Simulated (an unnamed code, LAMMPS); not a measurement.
Amorphous carbon, 512 atoms, cooled at 50 K/ps under 10 GPa. Cell 16.74 × 16.74 × 16.74 Å, C512, 512 atoms. Prepared with LCBOP (C.lcbop) in LAMMPS: heated to 4700 K at 1.8 g/cm3, cooled to 500 K at 50 K/ps under 10 GPa, released and minimised. 

Basis: localised support functions (accuracy medium) on a full density matrix. k-points: zone centre alone; occupations: Fermi-Dirac, 0.050 eV; spin polarisation not allowed. Scalar-relativistic, no spin-orbit coupling.

The relaxation was stopped after a set number of steps, with force components up to 1.626 eV/Å left.

Question: Give the energy, gap and bonding at the level PBE, support functions at accuracy medium on the grid of 420 eV run with the unnamed code.

Answer: 
- energy over the perfect crystal(s), per atom = 0.697 eV/atom
- electronic character of the cell = no gap resolved at this smearing
- coordination (neighbours within 1.685 Å) = 2.5 % 2-fold, 93.4 % 3-fold, 4.1 % 4-fold
- C-C bonds, mean ± spread = 1.452 ± 0.056 Å
- bond angles, mean ± spread = 118.5° ± 11.9°
- pressure = 1.41 GPa
